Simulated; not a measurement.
## Short convergence ladders for HfTc (Pm-3m, 2 atoms in the cell)

```yaml
crystal:
  lattice:
    - [3.23113, 0.00000, 0.00000]
    - [0.00000, 3.23113, 0.00000]
    - [0.00000, 0.00000, 3.23113]
  atoms:
    - { symbol: Hf, position: [0.00000, 0.00000, 0.00000] }
    - { symbol: Tc, position: [0.50000, 0.50000, 0.50000] }
```

Base method: LDA (PW92), default PAW files made with PBE (plane waves).

Base settings: basis.ecutwfc = 500 eV; kpoints.mp_grid.grid = 10 10 10; hamiltonian.xc = lda; hamiltonian.pseudopotentials = {kind: paw} (the program's default PAW files); scf.occupations.method = gaussian; scf.occupations.width = 0.1 eV.

Core times come from one kind of shared machine, to one figure; runs under 30 s give none.

**Zone-centre phonons against the mesh**

In this ladder: phonons.method = dfpt.

Frequencies are those of the unrelaxed cell, without the LO-TO term of polar crystals.

Only quantities that move along the ladder and can be compared are tabulated.

```tsv
kpoints.mp_grid.grid	highest zone-centre frequency (cm⁻¹)	core time / last (rough)
3 3 3	179.6	–
4 4 4	204.2	–
5 5 5	170.9	–
6 6 6	190.6	–
8 8 8	189.2	–
12 12 12	185.3	0.1
15 15 15	186.0	0.2
19 19 19	185.0	0.4
23 23 23	184.3	1
```

Coarsest kpoints.mp_grid.grid that holds the highest zone-centre frequency within 10 cm⁻¹ of the last step, with all finer ones: 6 6 6; the step before is off by 13 cm⁻¹.

**The q mesh of the phonons**

In this ladder: kpoints.mp_grid.grid = 12 12 12; phonons.method = dfpt.

Only quantities that move along the ladder and can be compared are tabulated.

Thermal sums run over frequencies interpolated from this q mesh.

| phonons.qmesh | zero-point energy (meV/atom) | vibrational free energy at 300 K (meV/atom) | core time / last (rough) |
|---|---|---|---|
| 1 1 1 | 23.66 | -39.90 | 0.03 |
| 2 2 2 | 27.49 | -28.66 | 0.2 |
| 3 3 3 | 27.01 | -29.90 | 1 |

Coarsest phonons.qmesh that holds the zero-point energy within 1 meV/atom of the last step, with all finer ones: 2 2 2, at about 0.2 of the last step's time; the step before is off by 3.3 meV/atom.

Coarsest phonons.qmesh that holds the vibrational free energy at 300 K within 2 meV/atom: not settled: the last two steps still differ by 1.2 meV/atom, over half the tolerance, so the ladder does not show it.

On the base run: the starting cell comes from a database of computed structures (which also holds hypothetical and non-ambient phases and stackings), without a prior relaxation at this level. Its lattice was rescaled by up to half a per cent. Spin polarisation is off. In the base run, with a pressure of about -6 GPa the cell is away from its equilibrium volume at this level.

Keys are those of the program.
